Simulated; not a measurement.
A periodic model of amorphous In18Ga18Zn18O72H4:

```yaml
crystal:
  lattice:
    - [12.03742, 0.22439, -0.42068]
    - [0.22439, 12.04431, 0.13493]
    - [-0.42068, 0.13493, 11.71629]
  atoms:
    - { symbol: In, position: [0.08006, 0.46686, 0.49670] }
    - { symbol: In, position: [0.65628, 0.47640, 0.34830] }
    - { symbol: In, position: [0.71157, 0.27437, 0.89132] }
    - { symbol: In, position: [0.23980, 0.60473, 0.98001] }
    - { symbol: In, position: [0.30296, 0.59346, 0.70005] }
    - { symbol: In, position: [0.56880, 0.84451, 0.09469] }
    - { symbol: In, position: [0.68978, 0.50595, 0.05493] }
    - { symbol: In, position: [0.39374, 0.35565, 0.10795] }
    - { symbol: In, position: [0.96016, 0.14015, 0.88434] }
    - { symbol: In, position: [0.61762, 0.01464, 0.81014] }
    - { symbol: In, position: [0.78219, 0.18007, 0.41288] }
    - { symbol: In, position: [0.36311, 0.90953, 0.63076] }
    - { symbol: In, position: [0.59605, 0.55876, 0.59889] }
    - { symbol: In, position: [0.11802, 0.33139, 0.04110] }
    - { symbol: In, position: [0.86409, 0.37331, 0.64905] }
    - { symbol: In, position: [0.87450, 0.80065, 0.15609] }
    - { symbol: In, position: [0.51139, 0.71434, 0.85191] }
    - { symbol: In, position: [0.18582, 0.93908, 0.39781] }
    - { symbol: Ga, position: [0.96143, 0.57720, 0.03286] }
    - { symbol: Ga, position: [0.98580, 0.10470, 0.60907] }
    - { symbol: Ga, position: [0.30273, 0.81704, 0.16485] }
    - { symbol: Ga, position: [0.22072, 0.49612, 0.26497] }
    - { symbol: Ga, position: [0.36421, 0.38461, 0.59483] }
    - { symbol: Ga, position: [0.26040, 0.19022, 0.29311] }
    - { symbol: Ga, position: [0.59585, 0.26877, 0.62415] }
    - { symbol: Ga, position: [0.90975, 0.90686, 0.42873] }
    - { symbol: Ga, position: [0.86428, 0.89685, 0.70738] }
    - { symbol: Ga, position: [0.49009, 0.62500, 0.14886] }
    - { symbol: Ga, position: [0.08885, 0.85678, 0.00507] }
    - { symbol: Ga, position: [0.89346, 0.29596, 0.14851] }
    - { symbol: Ga, position: [0.79073, 0.02088, 0.07110] }
    - { symbol: Ga, position: [0.23801, 0.16656, 0.56763] }
    - { symbol: Ga, position: [0.65171, 0.22121, 0.17019] }
    - { symbol: Ga, position: [0.63240, 0.99570, 0.55223] }
    - { symbol: Ga, position: [0.86501, 0.66516, 0.55748] }
    - { symbol: Ga, position: [0.78660, 0.64915, 0.81170] }
    - { symbol: Zn, position: [0.06131, 0.05638, 0.13157] }
    - { symbol: Zn, position: [0.14871, 0.31563, 0.74449] }
    - { symbol: Zn, position: [0.45163, 0.96700, 0.32832] }
    - { symbol: Zn, position: [0.04211, 0.55853, 0.76361] }
    - { symbol: Zn, position: [0.48090, 0.45651, 0.86059] }
    - { symbol: Zn, position: [0.43754, 0.07799, 0.09719] }
    - { symbol: Zn, position: [0.20841, 0.08714, 0.87866] }
    - { symbol: Zn, position: [0.51168, 0.21747, 0.39445] }
    - { symbol: Zn, position: [0.09344, 0.72186, 0.27119] }
    - { symbol: Zn, position: [0.69412, 0.95772, 0.30123] }
    - { symbol: Zn, position: [0.59756, 0.74171, 0.40988] }
    - { symbol: Zn, position: [0.09767, 0.74128, 0.53837] }
    - { symbol: Zn, position: [0.41403, 0.22167, 0.83470] }
    - { symbol: Zn, position: [0.33967, 0.70770, 0.42571] }
    - { symbol: Zn, position: [0.20282, 0.80729, 0.77524] }
    - { symbol: Zn, position: [0.93023, 0.50695, 0.27758] }
    - { symbol: Zn, position: [0.37340, 0.93342, 0.90579] }
    - { symbol: Zn, position: [0.04291, 0.17010, 0.36918] }
    - { symbol: O, position: [0.81507, 0.83882, 0.31467] }
    - { symbol: O, position: [0.26078, 0.95608, 0.77467] }
    - { symbol: O, position: [0.86218, 0.28005, 0.81246] }
    - { symbol: O, position: [0.38378, 0.90865, 0.07347] }
    - { symbol: O, position: [0.37013, 0.09912, 0.93049] }
    - { symbol: O, position: [0.96918, 0.64424, 0.18424] }
    - { symbol: O, position: [0.84742, 0.78985, 0.81761] }
    - { symbol: O, position: [0.73351, 0.87721, 0.06508] }
    - { symbol: O, position: [0.31817, 0.25766, 0.67511] }
    - { symbol: O, position: [0.07097, 0.55234, 0.93191] }
    - { symbol: O, position: [0.63820, 0.64821, 0.75577] }
    - { symbol: O, position: [0.96357, 0.76800, 0.99648] }
    - { symbol: O, position: [0.57888, 0.67078, 0.02440] }
    - { symbol: O, position: [0.45406, 0.48250, 0.68586] }
    - { symbol: O, position: [0.03404, 0.41888, 0.66402] }
    - { symbol: O, position: [0.37860, 0.75547, 0.72533] }
    - { symbol: O, position: [0.63039, 0.15440, 0.52210] }
    - { symbol: O, position: [0.90973, 0.25061, 0.30527] }
    - { symbol: O, position: [0.48315, 0.66190, 0.49111] }
    - { symbol: O, position: [0.77467, 0.50063, 0.21771] }
    - { symbol: O, position: [0.63466, 0.43086, 0.90325] }
    - { symbol: O, position: [0.47732, 0.32062, 0.51736] }
    - { symbol: O, position: [0.71826, 0.65476, 0.50755] }
    - { symbol: O, position: [0.89617, 0.43029, 0.44838] }
    - { symbol: O, position: [0.04760, 0.83369, 0.38288] }
    - { symbol: O, position: [0.74742, 0.09746, 0.19861] }
    - { symbol: O, position: [0.53498, 0.88707, 0.90139] }
    - { symbol: O, position: [0.25400, 0.49108, 0.54817] }
    - { symbol: O, position: [0.64736, 0.27239, 0.32006] }
    - { symbol: O, position: [0.14737, 0.83665, 0.15752] }
    - { symbol: O, position: [0.75289, 0.09191, 0.92688] }
    - { symbol: O, position: [0.34948, 0.39852, 0.29770] }
    - { symbol: O, position: [0.51257, 0.22015, 0.09970] }
    - { symbol: O, position: [0.11994, 0.23437, 0.88799] }
    - { symbol: O, position: [0.93270, 0.96466, 0.12143] }
    - { symbol: O, position: [0.01286, 0.03398, 0.47032] }
    - { symbol: O, position: [0.11728, 0.17017, 0.65805] }
    - { symbol: O, position: [0.57629, 0.20741, 0.77498] }
    - { symbol: O, position: [0.95545, 0.01940, 0.73874] }
    - { symbol: O, position: [0.09180, 0.01023, 0.96583] }
    - { symbol: O, position: [0.28885, 0.03341, 0.51476] }
    - { symbol: O, position: [0.19957, 0.77553, 0.93663] }
    - { symbol: O, position: [0.78110, 0.00932, 0.44701] }
    - { symbol: O, position: [0.08801, 0.44852, 0.31951] }
    - { symbol: O, position: [0.90877, 0.82167, 0.57517] }
    - { symbol: O, position: [0.34198, 0.67150, 0.12382] }
    - { symbol: O, position: [0.68674, 0.39277, 0.63303] }
    - { symbol: O, position: [0.22986, 0.46816, 0.10291] }
    - { symbol: O, position: [0.22688, 0.63659, 0.32526] }
    - { symbol: O, position: [0.55402, 0.73097, 0.24343] }
    - { symbol: O, position: [0.74720, 0.30519, 0.07921] }
    - { symbol: O, position: [0.88194, 0.21845, 0.56108] }
    - { symbol: O, position: [0.33118, 0.86139, 0.31753] }
    - { symbol: O, position: [0.81729, 0.58675, 0.96043] }
    - { symbol: O, position: [0.22575, 0.45505, 0.79477] }
    - { symbol: O, position: [0.37985, 0.35249, 0.92455] }
    - { symbol: O, position: [0.97248, 0.42163, 0.09891] }
    - { symbol: O, position: [0.52676, 0.47449, 0.14511] }
    - { symbol: O, position: [0.72599, 0.96661, 0.68421] }
    - { symbol: O, position: [0.14911, 0.07649, 0.27438] }
    - { symbol: O, position: [0.40394, 0.12889, 0.31552] }
    - { symbol: O, position: [0.57828, 0.90828, 0.43306] }
    - { symbol: O, position: [0.99555, 0.62631, 0.48870] }
    - { symbol: O, position: [0.24557, 0.80731, 0.52458] }
    - { symbol: O, position: [0.25381, 0.24511, 0.14263] }
    - { symbol: O, position: [0.87355, 0.57896, 0.70116] }
    - { symbol: O, position: [0.38414, 0.59373, 0.88344] }
    - { symbol: O, position: [0.18909, 0.24093, 0.42625] }
    - { symbol: O, position: [0.55400, 0.98484, 0.20152] }
    - { symbol: O, position: [0.13867, 0.67823, 0.70056] }
    - { symbol: O, position: [0.51052, 0.99396, 0.65573] }
    - { symbol: O, position: [0.98487, 0.19908, 0.06698] }
    - { symbol: H, position: [0.28476, 0.41840, 0.85167] }
    - { symbol: H, position: [0.90098, 0.35777, 0.41066] }
    - { symbol: H, position: [0.40538, 0.42827, 0.35205] }
    - { symbol: H, position: [0.91235, 0.78400, 0.91887] }
```

The numbers are results of PBE, scalar-relativistic without spin-orbit coupling (plane waves to 420 eV, PAW), not measurements. Neutral PBE cell, which sets geometry, pressure and energy: sampling: a 2×2×2 Γ-centred mesh; Fermi-Dirac width 0.02 eV; no spin polarisation. The usual formal charges leave 4 electrons over, so the level spacing at the Fermi energy parts defect or band states and needn't be the band gap.

It comes from a melt-quench run on a machine-learned potential (CHGNet), relaxed afterwards by DFT. O atoms were pushed apart under 1.9 Å during the dynamics, to hinder bonds among them. The hot cell started wider than the set density and was brought back towards it in steps. It is the lowest in DFT energy of 4 quenches. It is a model cell: composition and starting density were chosen by hand, and all elements were melted together. No dispersion term was used. Its density started from a set value of 5.60 and ended at 5.54 g/cm³. The simulated quench (nominally 280 K/ps over its main leg) is rapid and tends to freeze in more defects than a deposited or slowly cooled glass has. A cell of this size samples the disorder only roughly. Volume and shape were free in the relaxation.

Task: Give the pressure, the energy against reference phases and the spacing of the highest filled and lowest empty levels.

Result: 
| Property | Result |
|---|---|
| Pressure on a 2×2×2 Γ-centred mesh | 0.05 GPa |
| Largest force and stress component on that mesh (the relaxation ran on the zone centre alone) | 0.16 eV/Å and 0.1 GPa |
| Energy relative to spinel ZnGa2O4 + bixbyite In2O3 + wurtzite ZnO + H2 gas (lowest mix at this level among the phases computed, not always the ambient ones) | 0.136 eV/atom |
| Level spacing at the Fermi energy on a 2×2×2 Γ-centred mesh (PBE) | within the smearing (under twice its width) |

Task: At PBE and the zone centre, how localised are the states just below and above the Fermi level (participation number: the atoms over which a state spreads)?

Result: The highest filled state is spread over 12.5 atoms' worth, largest on In2, with weights by element (charge in smoothed Voronoi cells) O 0.51, In 0.36, Zn 0.06. The lowest empty state is spread over 28.5 atoms' worth, largest on In10, with weights by element (charge in smoothed Voronoi cells) O 0.57, In 0.28, Ga 0.08.

The spare electrons fill defect levels or the bottom of the conduction band, and the levels at the Fermi energy are partly filled.

Bonds are counted up to In-In 3.12 Å, In-Ga 2.90 Å, In-Zn 2.90 Å, In-O 2.80 Å, In-H 2.08 Å, Ga-Ga 2.68 Å, Ga-Zn 2.68 Å, Ga-O 2.44 Å, Ga-H 1.84 Å, Zn-Zn 2.68 Å, Zn-O 2.60 Å, Zn-H 1.84 Å, O-O 1.58 Å, O-H 1.16 Å, H-H 0.90 Å. Two cations that share two anions don't count as bonded, nor two that share one unless they lie closer than In-In 3.04 Å, In-Ga 2.82 Å, In-Zn 2.82 Å, Ga-Ga 2.61 Å, Ga-Zn 2.61 Å, Zn-Zn 2.61 Å.
